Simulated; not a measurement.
System: interstitial H in zinc-blende InP (charge state +1). The step: a concerted move, in which H travels most; the atom moves 1.69 Å along (0.27, -0.07, 0.06) of the unit cell; the moving atom starts with neighbours In at 2.17; P at 1.43 Å and ends with P at 1.43 Å. DFT values are from the program (plane-wave PAW, 420 eV unless said) in a cell of 64 host sites, spin-restricted, static, with no finite-size correction. The charge state is imposed; whether it is stable for some Fermi level was not computed. Sites that were not tried may lie lower. For the PBE band: the saddle point's order was not checked, and it lies on a symmetry element of the cell, where a band can be held.

```
Level                                                                    Forward barrier (eV)  Cost of the band or of the saddle's single point
-----------------------------------------------------------------------  --------------------  ------------------------------------------------
CHGNet universal potential (has no charge state), its own band                           0.02                                                 -
PBE, one k-point at (0.250, 0.250, 0.250), band relaxed                                  0.28            about 40 core-minutes (a rough figure)
PBE, a 2×2×2 k-point mesh shifted by half a step, same geometries                        0.29                     around 5 core-minutes (rough)
r2SCAN at 500 eV, one k-point at (0.250, 0.250, 0.250), same geometries            (withheld)                     around 3 core-minutes (rough)
```

**Question.** What belongs in the gaps?

**Answer.** 
- r2SCAN at 500 eV, one k-point at (0.250, 0.250, 0.250), same geometries, Forward barrier (eV): 0.32

The program is a first-principles code.
